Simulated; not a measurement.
**ZnSiP2: response to strain**

Base system: ZnSiP2 in the chalcopyrite structure (space group I-42d, No. 122; a = 5.306 Å, c = 10.380 Å). Axes: x, y, z lie along a, b, c of the conventional cell.

Strains are applied to the cell and any free atomic positions relax.

The values are results of DFT with LDA, PAW potentials and a 420 eV plane-wave cutoff, scalar-relativistic without spin-orbit coupling, not measurements.

Computed cases, in order: the unstrained base; uniaxial strain ε_zz = +0.75 %; uniaxial strain ε_zz = +1.50 %; uniaxial strain ε_zz = +2.25 %; uniaxial strain ε_zz = +3.00 %.

Problem. Between which two neighbouring cases does the gap turn between direct and indirect?

Solution. Between uniaxial strain ε_zz = +0.75 % (1.19 eV, direct at Γ) and uniaxial strain ε_zz = +1.50 % (1.23 eV, indirect, Γ → M–S (33 % along)). The whole series: the unstrained base: 1.11 eV, direct at Γ; uniaxial strain ε_zz = +0.75 %: 1.19 eV, direct at Γ; uniaxial strain ε_zz = +1.50 %: 1.23 eV, indirect, Γ → M–S (33 % along); uniaxial strain ε_zz = +2.25 %: 1.25 eV, indirect, Γ → M–S (33 % along); uniaxial strain ε_zz = +3.00 %: 1.23 eV, indirect, Γ → M–S (33 % along).

Whether these cells are dynamically stable was not tested.
